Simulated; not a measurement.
The reference is Ti in the hcp (Mg type) structure (space group P6_3/mmc, No. 194; a = 2.940 Å, c = 4.654 Å; relaxed with 0.1 eV smearing). Axes: x lies along a and z along c of the hexagonal cell.

Method: PBE, PAW, cutoff 420 eV, spin-orbit coupling left out.

Strains are applied to the cell and any free atomic positions relax.

One change was made to it. Results:

| quantity | base | after |
|---|---|---|
| energy relative to the base (free energy F) | 0 meV/atom | +102 meV/atom |
| pressure (mean of the normal stresses, compression positive) | 0.0 GPa | 17.4 GPa |
| band gap | zero | zero |

Question: Name the change that was made.
A) strain tensor (xx, yy, zz, yz, xz, xy) = (−0.68, −0.51, +2.11, −0.57, −0.20, −1.15) %
B) uniaxial strain ε_yy = −2.28 %
C) isotropic strain −4.10 %
D) strain tensor (xx, yy, zz, yz, xz, xy) = (+0.99, −1.00, −1.37, −0.10, −1.27, −0.22) %

Answer: C, isotropic strain −4.10 %. For comparison, the energy relative to the base in the other runs: uniaxial strain ε_yy = −2.28 % gives +4.8 meV/atom; strain tensor (xx, yy, zz, yz, xz, xy) = (−0.68, −0.51, +2.11, −0.57, −0.20, −1.15) % gives +4.8 meV/atom; strain tensor (xx, yy, zz, yz, xz, xy) = (+0.99, −1.00, −1.37, −0.10, −1.27, −0.22) % gives +4.0 meV/atom.

Whether these cells are dynamically stable was not tested. All final runs are without spin polarisation.
